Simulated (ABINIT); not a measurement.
A working ABINIT input for CdSe (P6_3mc, 4 atoms in the cell) (DFT, PBEsol, plane waves, PAW (JTH v2.0 PBE PAW, files made for PBE)):

```
# CdSe, JTH v2.0 PBE PAW
pp_dirpath "./"
pseudos "Cd.GGA_PBE-JTH.xml, Se.GGA_PBE-JTH.xml"
acell 3*1.0 Angstrom
rprim
         4.2984998856    0.0000000265    0.0000000000
        -2.1492499658    3.7226100858    0.0000000000
         0.0000000000    0.0000000000    7.0152000000
natom 4
ntypat 2
znucl 48 34
typat 1 1 2 2
xred
         0.6666666667    0.3333333333    0.0000000000
         0.3333333333    0.6666666667    0.5000000000
         0.6666666667    0.3333333333    0.3750000000
         0.3333333333    0.6666666667    0.8750000000
ecut 20 Ha
pawecutdg 40 Ha
ixc -116133
occopt 7
tsmear 0.00183747
nband 24
kptopt 1
ngkpt 6 6 3
nshiftk 1
shiftk 0 0 0
nstep 100
tolvrs 1.0e-11
prtwf 0
prtden 0
enunit 1
```

The run converged in 35 iterations: free energy E − TS -3111.95 eV; top of the valence band (on the code's own zero) 1.39 eV; gap on the k-point mesh 0.53 eV; pressure 0.18 GPa; largest force (vector length) 0.022 eV/Å. Each of these slips is then made, one at a time:

(1)
```diff
-pseudos "Cd.GGA_PBE-JTH.xml, Se.GGA_PBE-JTH.xml"
+pseudos "Cd.GGA_PBE-JTH.xml, Se_pbe.GGA_PBE-JTH.xml"
```

(2)
```diff
-# CdSe, JTH v2.0 PBE PAW
+# CdSe, JTH v2.0 LDA PAW
-pseudos "Cd.GGA_PBE-JTH.xml, Se.GGA_PBE-JTH.xml"
+pseudos "Cd.LDA_PW-JTH.xml, Se.LDA_PW-JTH.xml"
```

Task: Predict the outcome of each change.

Result: 
(1) A potential or basis that cannot be found. The program stopped before any SCF iteration.
```
Fortran open returned iostat: 2 while opening file: ./Se_pbe.GGA_PBE-JTH.xml
Runtime error message: Cannot open file './Se_pbe.GGA_PBE-JTH.xml': No such file or directory
```

(2) Potentials made for another functional. The run converged in 19 iterations, and against the sound input the pressure moves little (0.18 to 0.09 GPa), the largest force hardly changes (0.022 to 0.023 eV/Å) and the gap on the mesh hardly changes (0.530 to 0.524 eV).

The starting cell comes from a database of published, mostly measured structures (it also holds non-ambient and calculated ones), without a prior relaxation at this level. The potentials were made for another functional than the one used.

Left out of this page: 2 runs of the series with a known weakness of the program.
